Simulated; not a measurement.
## Cu on the 1x1 (101) surface of tetragonal HfO2 (a metastable polymorph) (cut with top plane O), one in a 1x1 cell, started at the site 'over Hf at depth 1.0 Å'

Host crystal: tetragonal HfO2, with a band gap (PBE, scalar-relativistic without spin-orbit coupling).

Method: PBE (plane waves to 420 eV, PAW).

Set-up: 19 atoms, 7.6 Å thick at the start under the adsorbate (thin: gaps and levels are the slab's own); mesh 6x3x1; 0.01 eV smearing; dipole correction on; 8 atoms held, the rest relaxed; start symmetry kept, larger cells not searched; spin-polarised, no spin-orbit, no U, no dispersion correction. The starting moment vanished. At the end it is bonded to Hf. In PBE this state lies 0.29 eV over the lowest of the starts that converged ('bridge O-O (span 4.0 Å)').

```yaml
adsorption energy against an atom of fcc Cu: 247 kJ/mol
change_of_the_step_from_the_bottom_to_the_top_vacuum_level_against_the_clean_slab: 0.20 eV
energy_released_by_relaxation: 0.22 eV
height of the binding atom over the mean of the top host atoms: 1.636 Å
magnetic_moment_of_the_cell: 0.00 μB
nearest_host_atoms_of_the_binding_atom: O at 2.34 Å, Hf at 2.65 Å, O at 3.48 Å
largest_move_of_a_host_atom: 0.27 Å
caution: the clean host was not checked against rearrangement in a larger or rattled cell
note: in the relaxation the adsorbate left its starting site by 0.9 Å
cost: around 23 core-minutes (rough)
```

A negative adsorption energy means that the adsorbate is more stable on the surface than in its reference.
